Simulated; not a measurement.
Cubic (zincblende) BN under load, which lowers its space group to R3m, PBE, rigid bands. Condition of this run: uniaxial stress along [111] of -27 GPa (compression positive) (the target of the relaxation). Band gap 4.38 eV, N_c = 2.22e19 cm⁻³ and N_v = 5.07e19 cm⁻³ at 300 K, conductivity masses of 0.394 mₑ (electrons) and 0.689 mₑ (holes). Take k_BT = 0.02585 eV.

Problem. A film of it is 3 nm thick. Estimate the confinement energies in an infinite well.

Solution. ħ²π²/(2m t²) = 0.376 eV·nm²/(m/mₑ × t²) gives 106 meV for electrons and 60.6 meV for holes, so the gap would widen to about 4.55 eV. Finite barriers and nonparabolic bands lower this, and with several valleys or bands the heaviest mass along the normal sets the lowest level, not this average.

Problem. Find the intrinsic carrier density and the intrinsic Fermi level.

Solution. n_i = √(N_c N_v) exp(−E_g/2k_BT) = 3.35e19 × exp(−84.71) = 5.4e-18 cm⁻³. The level lies (k_BT/2) ln(N_v/N_c) = 11 meV from mid-gap (positive towards the conduction band). Each 0.1 eV added to the gap lowers n_i by a factor of 6.9.

Problem. What thermal injection velocity √(2k_BT/πm) limits a ballistic channel?

Solution. 8.57e6 cm/s for electrons and 6.48e6 cm/s for holes, a ratio of √(m_h/m_e) = 1.32, for dilute carriers.

Rigid bands with the computed gap; masses take one relaxation time for all states. Spin-orbit coupling is left out. Geometry: cell and atoms relaxed with PBEsol.
